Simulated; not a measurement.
Band offset of Si/Si0.875Ge0.125 (001) on Si by the potential line-up, from a (001) superlattice of 6 double layers of Si and 6 of Si0.875Ge0.125 (both in the zinc blende type), in-plane lattice that of Si; the cell holds Si90Ge6 (the alloy is one fixed pattern in a 16-atom cell, repeated, and so ordered). Offsets are the edge of Si0.875Ge0.125 less that of Si.

Methods: PBE (plane waves to 420 eV, PAW); HSE06 (plane waves to 420 eV, PAW). Geometries and values that name no level are of the first. No spin–orbit coupling; PBE gaps are too small against experiment. Its k-point mesh 3×3×1, Fermi–Dirac width 0.01 eV. HSE06 ran on meshes of its own (5×5×4, 2×2×3); its edges and gaps are taken over the mesh and over extra points off it, mostly where PBE has its edges.

```
quantity (eV)                                           Si  Si0.875Ge0.125
---------------------------------------------------  -----  --------------
valence edge over the bulk's mean potential (HSE06)  4.333           4.297
conduction edge over the same (HSE06)                5.494           5.384
```

In the superlattice the mean electrostatic potential energy in Si0.875Ge0.125 lies +0.127 eV against that in Si (PBE).

Task: Work out the offsets.

Result: Valence: 4.297 − (4.333) + (+0.127) = +0.091 eV. Conduction: 5.384 − (5.494) + (+0.127) = +0.017 eV.
